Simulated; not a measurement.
# Silicon (111): free slab of 10 atomic planes, H on every dangling bond of both faces

Calculation: PBE (plane waves to 420 eV, PAW).

Slab: 12 atoms, 16.4 Å thick at the start with caps and adatoms; k 9x9x1, smearing 0.025 eV, dipole-corrected; all atoms relaxed; held to the start's symmetry, so lower structures may exist; no spin, no spin-orbit, no U.

```
Item                                                                     Result
-----------------------------------------------  ------------------------------
gap of the slab on its k-mesh                                           0.92 eV
highest filled level below the top vacuum level                         4.75 eV
energy released by relaxation                                          0.016 eV
cost                                             around 40 core-seconds (rough)
```
